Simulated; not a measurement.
Amorphous Si64, 64 atoms at 2.34 g/cm³, one PBE-relaxed geometry, zone centre. Methods: PBE, scalar-relativistic without spin-orbit coupling; r2SCAN, scalar-relativistic without spin-orbit coupling. Plane waves to 420 eV (r2SCAN 500 eV). So small a spacing is near the smearing width and the bands' dispersion over the mesh, so it is a value of this cell and mesh. All rungs ran without spin polarisation.

It comes from a melt-quench run on a machine-learned potential (CHGNet), relaxed afterwards by DFT. The hot cell started wider than the set density and was brought back towards it in steps. It is the lowest in DFT energy of 2 quenches. It is a model cell: composition and starting density were chosen by hand, and all elements were melted together. No dispersion term was used. A short ab initio anneal came between quench and relaxation. Its density started from a set value of 2.34 and ended at 2.34 g/cm³. The quench (nominally 120 K/ps over its main leg) was far faster than any real one, so the model tends to hold more defects than a real film. Values belong to this one cell and scatter from quench to quench. The volume was held where the preparation left it and the shape relaxed, at a PBE pressure of 2.5 GPa. Stress components on the final sampling reach 2.6 GPa. On a 2×2×2 Γ-centred mesh force components of up to 0.27 eV/Å stay, since the relaxation ran on one k-point at (1/4, 1/4, 1/4).

The relaxation ran on one k-point at (1/4, 1/4, 1/4). At PBE the gap is 0.28 eV on a 2×2×2 Γ-centred mesh, and the spacing at the zone centre alone 0.35 eV.

### Question
What zone-centre spacing does r2SCAN give, roughly?

### Answer
0.42 eV (+0.08 eV against PBE).

The highest filled and the lowest empty state spread over these numbers of atoms (participation numbers): PBE: 28.4 and 33.5; r2SCAN: 26.3 and 31.8.
